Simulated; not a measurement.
## What each level gives and costs: TeO2 (P2_12_12_1, 12 atoms in the cell)

Cell: a = 4.7746 Å, b = 4.9414 Å, c = 7.7276 Å, α = 90.00°, β = 90.00°, γ = 90.00°.

Program: an electronic-structure code, default PAW files made with PBE; each row names its functional.

Base settings: basis.ecutwfc = 30.9 Ry; kpoints.mp_grid.grid = 3 2 2; hamiltonian.xc = hse06; hamiltonian.pseudopotentials = {kind: paw} (the program's default PAW files); scf.occupations.method = fermi_dirac; scf.occupations.width = 0.0015 Ry.

Differences are taken from HSE06, a reference of convenience: it is no measurement, and no ranking of the functionals follows.

Core times come from one kind of shared machine and are given to one figure; runs under 30 s give none.

The starting cell comes from a database of computed structures (which also holds hypothetical and non-ambient phases and stackings), without a prior relaxation at this level. Its lattice was rescaled by a random factor within 2.5 % of one. Spin-orbit coupling is off. In the base run, with a pressure of about -4 GPa the cell is away from its equilibrium volume at this level. The program's pressure includes its estimate of the finite-basis (Pulay) stress.

```
level   gap on the mesh less reference (eV)  pressure less reference (GPa)  largest difference in the force on any atom (eV/Å)  core time / reference (rough)
------  -----------------------------------  -----------------------------  --------------------------------------------------  -----------------------------
PBEsol                               -1.245                           2.64                                               0.903                              –
PBE0                                  0.729                          -0.12                                               0.008                              1
HSE06                                 0.000                           0.00                                               0.000                              1
```

PBEsol ran in under 30 s, against roughly 200 s for HSE06.

Keys are those of the program.
